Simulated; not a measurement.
## FeSbO4, magnetic orders

Base system: FeSbO4 (space group Cmmm, No. 65; ferromagnetic; a cell from a computed database, its experimental status unchecked).

```xyz
6
Lattice="3.2358 -3.3593 0.0000 3.2358 3.3593 0.0000 0.0000 0.0000 3.1030" Properties=species:S:1:pos:R:3 pbc="T T T"
Fe     3.2358     0.0000     1.5515
Sb     0.0000     0.0000     0.0000
O      1.9633     0.0000     0.0000
O      4.5082     0.0000     0.0000
O      3.2358     2.0656     1.5515
O      3.2358    -2.0656     1.5515
```

Each order is relaxed in cell and atoms; arrows give the starting signs on the magnetic atoms.

Calculations: Kohn–Sham DFT with the PBEsol+U (U_eff on d states: Fe 5.30 eV) functional, run with PAW and 420 eV plane waves, no SOC.

Q: Only one of these has no band gap. Which?
A) ↑↓ start, q = (0, 1/2, 1/2), 12 atoms
B) non-magnetic
C) ↑↓ start, q = (1/2, 1/2, 1/2), 12 atoms
D) ↑↓ start, q = (1/2, 1/2, 0), 12 atoms
E) ↑↓ start, q = (0, 1/2, 0), 12 atoms

A: B, non-magnetic. Computed: ↑↓ start, q = (0, 1/2, 0), 12 atoms: 1.29 eV; ↑↓ start, q = (1/2, 1/2, 1/2), 12 atoms: 1.64 eV; ↑↓ start, q = (0, 1/2, 1/2), 12 atoms: 1.66 eV; ↑↓ start, q = (1/2, 1/2, 0), 12 atoms: 1.30 eV; non-magnetic: zero

The magnetic state is the one reached from the starting moments; the real material's order can differ, and small cells can't hold many antiferromagnetic ones. Spin-orbit coupling, missing from the scalar runs, can matter with Sb. Stability against distortions was not tested. Spin-polarised in the final run: ↑↓ start, q = (0, 1/2, 0), 12 atoms, base, ↑↓ start, q = (1/2, 1/2, 1/2), 12 atoms, ↑↓ start, q = (0, 1/2, 1/2), 12 atoms and ↑↓ start, q = (1/2, 1/2, 0), 12 atoms; the other runs are not. The U values are a database's picks, fitted on other projectors than the ortho-atomic ones used here.
